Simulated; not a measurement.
Step by step: energy of one form of CsSnI3 over another

Consider the energy of one form of CsSnI3 over another. The value is E(A) − E(B), in meV per atom.

A: CsSnI3 (Pnma, the black perovskite with tilted octahedra), 20 atoms in the cell.
```
CELL_PARAMETERS angstrom
      0.00000     0.00000     8.68235
      8.94601     0.00000     0.00000
      0.00000    12.53928     0.00000
ATOMIC_POSITIONS crystal
  Cs 0.51877 0.43991 0.25000
  Cs 0.48123 0.56009 0.75000
  Cs 0.01877 0.06009 0.75000
  Cs 0.98123 0.93991 0.25000
  Sn 0.50000 0.00000 0.50000
  Sn 0.00000 0.50000 0.50000
  Sn 0.00000 0.50000 0.00000
  Sn 0.50000 0.00000 0.00000
  I  0.56726 0.99420 0.75000
  I  0.43274 0.00580 0.25000
  I  0.06726 0.50580 0.25000
  I  0.93274 0.49420 0.75000
  I  0.79511 0.20704 0.03255
  I  0.20489 0.79296 0.96745
  I  0.29511 0.29296 0.96745
  I  0.70489 0.70704 0.03255
  I  0.70489 0.70704 0.46745
  I  0.29511 0.29296 0.53255
  I  0.20489 0.79296 0.53255
  I  0.79511 0.20704 0.46745
```

B: CsSnI3 (cubic perovskite, Pm-3m), 5 atoms in the cell. This is the high-temperature form, held here by symmetry without the octahedral tilts that lower its static energy. Conventional cell: a = b = c = 6.2862 Å, α = β = γ = 90.00°.

The program with PAW potentials; structures come from PBE relaxations, nuclei static, no net charge. The program runs with its default PAW set. Other levels take these structures. The lattices are those relaxed with PBE, so at other levels the solids can be strained, which adds to the spread. Larger cells are relaxed from a start prepared with the learned potential CHGNet, on a coarser mesh till forces fall under 0.03 eV/Å, which some starts already meet. A dispersion term (D3(BJ), or D4 for r2SCAN) was computed beside these levels and is taken off wherever the name lacks it. The runs are scalar-relativistic, without spin-orbit coupling.

Total energies of the cells in eV, at zero smearing width. They compare only within one column; the weights balance every element.

```csv
cell,atoms,weight,PBE,r2SCAN+D4
A: CsSnI3 (Pnma),20,+1,-136954.15885,-137257.47233
B: CsSnI3 (cubic perovskite),5,−4,-34238.48226,-34314.30445
```

PBE: (-136954.15885) − 4 × (-34238.48226) = -0.230 eV; dividing by 20 atoms gives -11 meV/atom.

r2SCAN+D4: (-137257.47233) − 4 × (-34314.30445) = -0.255 eV; dividing by 20 atoms gives -13 meV/atom.

What follows from the PBE value: Against the thermal energy at 300 K, k_BT = 25.9 meV, the difference of 11.5 meV per atom is 0.44 k_BT. To turn the order at 1000 K, where k_BT = 86.2 meV, the higher one would need 0.13 k_B per atom more entropy; this is only a yardstick, as CsSnI3 melts below that temperature.
